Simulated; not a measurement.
**TiN, response to strain**

Take TiN in the rock salt structure (space group Fm-3m, No. 225; a = 4.234 Å; relaxed with 0.1 eV smearing) as the base.

Strains are applied to the cell and any free atomic positions relax.

Computed with r2SCAN, no spin-orbit coupling, earlier PAW set.

Notes on the quantities. energy relative to the base: free energy F.

| isotropic strain (%) | energy relative to the base (meV/atom) |
|---|---|
| -5.31 | 263.6 |
| -4.85 | 216.6 |
| -4.26 | ? |
| -1.15 | 10.8 |
| 0 | 0.0 |

Question: Fit ΔE = Aε² + Bε³ (ε in %) to the rows shown and predict the withheld row.

Answer: Least squares on the printed values gives A = 7.76 and B = -0.30 meV/atom (largest residual 0.1 meV/atom); this predicts 163.9 meV/atom, and the run gives 163.8 meV/atom, in agreement.

Stability against distortions was not tested. All final runs are without spin polarisation. An odd electron count without spin: TiN.
